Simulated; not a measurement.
## Co2P, element substitutions

Take Co$_{2}$P (space group P-62m, No. 189; a = 5.6557 Å, c = 3.3597 Å; ferromagnetic; a cell from a computed database, its experimental status unchecked) as the base.

Each row replaces one element on all its sites; cell and atoms are relaxed.

Level of theory: Kohn–Sham DFT with the PBEsol functional, run with PAW and 420 eV plane waves, spin-orbit coupling left out.

| variant | c/a ratio | shortest interatomic distance |
|---|---|---|
| base | 0.594 | 4.023 bohr |
| Co → Ir | ___ | ___ |
| P → Ir | 0.638 | 4.331 bohr |
| Co → Mn | 0.565 | 4.207 bohr |

**Question.** Complete the table.

**Answer.** 
- Co → Ir, c/a ratio: 0.541
- Co → Ir, shortest interatomic distance: 4.194 bohr

Other magnetic orders, which the real material may have, were not ruled out. Whether these cells are dynamically stable was not tested. As relaxed here, Ir2P and Co2Ir are hypothetical phases, not in the database extracts checked. Seeded moments were not kept for Co → Mn. Spin-polarised in the final run: base, Co2Ir and Mn2P; the other runs are not. An odd electron count without spin: Ir2P.
